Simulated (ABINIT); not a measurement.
## Short convergence ladders for GaSb (R3m, 2 atoms in the cell)

```xyz
2
Lattice="0.0000 3.0652 3.0652 3.0652 0.0000 3.0652 3.0652 3.0652 0.0000" Properties=species:S:1:pos:R:3 pbc="T T T"
Ga     0.0289     0.0289     0.0289
Sb     1.5326     1.5326     1.5326
```

Base method: PBEsol, PAW (JTH v2.0 PBE PAW, files made for PBE) (plane waves; ABINIT 10.0.3).

Base settings: pseudos = [Ga.GGA_PBE-JTH.xml, Sb.GGA_PBE-JTH.xml]; ecut = 544 eV; pawecutdg = 1088 eV; pawxcdev = 0; ixc = -116133; occopt = 3; tsmear = 0.00073499 Ha; ngkpt = 3 3 3; nshiftk = 1; shiftk = 0 0 0.

The count of work is k-points × plane waves × bands × iterations; it is no time. Core times come from one kind of shared machine, to one figure; runs under 30 s give none.

**The k-point mesh**

The second cell is the first with its lattice scaled by 0.98.

Only quantities that move along the ladder and can be compared are tabulated.

```csv
ngkpt,free energy less the last step's (meV/atom),energy of the compressed cell less the first (meV/atom),pressure (GPa),largest difference of a force vector from the last step's (eV/Å),count of work / last,core time / last (rough)
2 2 2,1189.88,89.81,8.89,0.364,0.020,–
3 3 3,302.89,30.57,1.84,0.095,0.052,–
5 5 5,37.05,14.50,-0.19,0.017,0.16,0.3
7 7 7,6.53,13.11,-0.42,0.004,0.38,0.4
10 10 10,0.00,13.05,-0.46,0.000,1.0,1
```

Coarsest ngkpt that holds the forces within 0.01 eV/Å of the last step, with all finer ones: 7 7 7, at 0.38 of the last step's count of work and about 0.4 of the last step's time; the step before is off by 0.017 eV/Å.

Coarsest ngkpt that holds the energy of the compressed cell less the first within 2 meV/atom of the last step, with all finer ones: 5 5 5, at 0.16 of the last step's count of work and about 0.3 of the last step's time; the step before is off by 18 meV/atom.

Coarsest ngkpt that holds the free energy within 5 meV/atom: not settled: the last two steps still differ by 6.5 meV/atom, over half the tolerance, so the ladder does not show it.

**The k-point mesh at a smearing width of 0.05 eV**

In this ladder: tsmear = 0.00183747 Ha.

The second cell is the first with its lattice scaled by 0.98.

Only quantities that move along the ladder and can be compared are tabulated.

| ngkpt | free energy less the last step's (meV/atom) | energy of the compressed cell less the first (meV/atom) | pressure (GPa) | largest difference of a force vector from the last step's (eV/Å) | count of work / last | core time / last (rough) |
|---|---|---|---|---|---|---|
| 3 3 3 | 302.05 | 31.83 | 1.78 | 0.088 | 0.032 | 0.07 |
| 5 5 5 | 37.49 | 14.78 | -0.20 | 0.017 | 0.10 | 0.1 |
| 7 7 7 | 7.19 | 13.21 | -0.42 | 0.005 | 0.23 | 0.3 |
| 8 8 8 | 3.41 | 13.12 | -0.44 | 0.003 | 0.34 | 0.3 |
| 12 12 12 | 0.00 | 13.12 | -0.46 | 0.000 | 1.0 | 1 |

Coarsest ngkpt that holds the forces within 0.02 eV/Å of the last step, with all finer ones: 5 5 5, at 0.10 of the last step's count of work and about 0.1 of the last step's time; the step before is off by 0.088 eV/Å.

Coarsest ngkpt that holds the free energy within 5 meV/atom: not settled: the last two steps still differ by 3.4 meV/atom, over half the tolerance, so the ladder does not show it.

Coarsest ngkpt that holds the energy of the compressed cell less the first within 2 meV/atom of the last step, with all finer ones: 5 5 5, at 0.10 of the last step's count of work and about 0.1 of the last step's time; the step before is off by 19 meV/atom.

**The SCF threshold**

In this ladder: tolvrs = default.

The mesh stays at the base's, so the ladder's end is converged at best in this setting alone.

Only quantities that move along the ladder and can be compared are tabulated.

| toldfe | free energy less the last step's (meV/atom) | pressure (GPa) | largest difference of a force vector from the last step's (eV/Å) | count of work / last |
|---|---|---|---|---|
| 0.0037 Ha | 1.17 | -3.57 | 0.013 | 0.16 |
| 3.7e-05 Ha | 0.00 | 1.77 | 0.000 | 0.25 |
| 3.7e-07 Ha | 0.00 | 1.84 | 0.000 | 0.31 |
| 3.7e-14 Ha | 0.00 | 1.84 | 0.000 | 1.0 |

Coarsest toldfe that holds the free energy within 1 meV/atom of the last step, with all finer ones: 3.7e-05 Ha, at 0.25 of the last step's count of work; the step before is off by 1.2 meV/atom.

Coarsest toldfe that holds the forces within 0.01 eV/Å of the last step, with all finer ones: 3.7e-05 Ha, at 0.25 of the last step's count of work; the step before is off by 0.013 eV/Å.

Coarsest toldfe that holds the pressure within 1 GPa of the last step, with all finer ones: 3.7e-05 Ha, at 0.25 of the last step's count of work; the step before is off by 5.4 GPa.

On the base run: the starting cell has typed, rounded lattice constants, without a prior relaxation at this level. Its lattice was rescaled by up to half a per cent. One atom was moved a little off its site on purpose. The potentials were made for another functional than the one used. The run gives no clean gap (levels at the Fermi energy touch, overlap or are partly filled at this smearing), which alone does not show that the compound is a metal. Without a gap this mesh is coarse (it stands for a supercell whose shortest vector is 13 Å).
